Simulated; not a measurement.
The reference is CoP (space group Pnma, No. 62; a = 4.9996 Å, b = 3.2350 Å, c = 5.4686 Å; non-magnetic). Axes: x, y, z lie along a, b, c of the conventional cell.

Level of theory: PBEsol, PAW, cutoff 420 eV, no spin-orbit coupling.

For the base:

```
Property                        Result
-----------------------------  -------
Pressure                       0.0 GPa
Shortest interatomic distance  2.178 Å
Band gap                          zero
```

Now apply this change: tensile biaxial strain of 0.27 % in the plane normal to [001], as in epitaxy on a mismatched substrate; the out-of-plane cell vector and the atoms relax.

Estimate the effect on the pressure.

The pressure (mean of the normal stresses, compression positive) goes from zero to -0.7 GPa.

Estimate the effect on the shortest interatomic distance.

The shortest interatomic distance is nearly the same (2.178 Å against 2.180 Å).

Estimate the effect on the band gap.

The band gap remains zero.

Without a gap, meshes like the base's 9×14×9 leave anisotropic stresses uncertain by several tenths of a GPa, and small strain energies with them. Whether these cells are dynamically stable was not tested. Starting moments died away, wholly or in part, for the base; another magnetic solution may exist. All final runs are without spin polarisation.
